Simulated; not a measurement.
## How far PBE and PBEsol part for Ag2O, isotropic strain −1.20 %

The parent structure is Ag2O (space group Pn-3m, No. 224; a = 4.812 Å).

(Cell as relaxed with PBE.)

Levels (PAW): PBE (420 eV, scalar-relativistic without spin-orbit coupling); PBEsol (420 eV, no SOC).

Each level relaxes its own structure.

```json
[
 {"base": "volume per atom", "PBE": "18.58 Å³", "PBEsol": "17.38 Å³"},
 {"base": "lattice parameter a", "PBE": "4.812 Å", "PBEsol": "4.707 Å"},
 {"base": "band gap", "PBE": "zero", "PBEsol": "zero"}
]
```

Modification: every lattice vector is shortened by 1.20 %; the atoms relax in the strained cell.

| quantity | PBE | PBEsol |
|---|---|---|
| energy relative to the base (free energy F) | +5.5 meV/atom | ? |
| pressure | 2.8 GPa | ? |

Q: What does PBEsol give?

A: 
- energy relative to the base (free energy F), PBEsol: +6.4 meV/atom
- pressure, PBEsol: 3.5 GPa

PBE's energy relative to the base lies 1.0 meV/atom below PBEsol's; PBE's pressure lies 0.7 GPa below PBEsol's. Neither level is exact; PBEsol is the comparison here, not a measurement.

A case with no gap was solved on a k-mesh chosen for an insulator, which is coarse for it. Whether these cells are dynamically stable was not tested. Real Ag2O is a semiconductor: the zero gap is a failure of PBE and PBEsol, which underestimate gaps. All final runs are without spin polarisation.
